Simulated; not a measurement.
Take a 24-atom supercell of AlN in the wurtzite structure (space group P6_3mc, No. 186; a = 3.114 Å, c = 4.984 Å) at its relaxed geometry as the base.

Level of theory: PBEsol (plane waves to 420 eV, PAW, no spin-orbit coupling).

Base values:

The gap of the supercell is 4.09 eV and the pressure is 0.0 GPa.

It is then changed as follows: one N atom is replaced by Sb, atoms relaxed at fixed cell, starting from a slightly rattled geometry.

Tabulated Pauling electronegativity and covalent radius: N 3.04, 0.71 Å; Sb 2.05, 1.39 Å.

Problem. What happens to the gap of the supercell, pressure and total moment of the cell?

Solution. The gap of the supercell decreases by 2.808 eV to 1.29 eV; the pressure goes from zero to 19.2 GPa; the total moment of the cell comes out as 0.0 μB.

In so small a cell the defect repeats every few ångströms: this is an ordered compound, not a dilute defect. With Sb present, leaving out spin-orbit coupling can change the band edges. Seeded moments were not kept for Sb on a N site. The defect cell is spin-polarised and ends with 0.0 μB.

The program is a first-principles code.
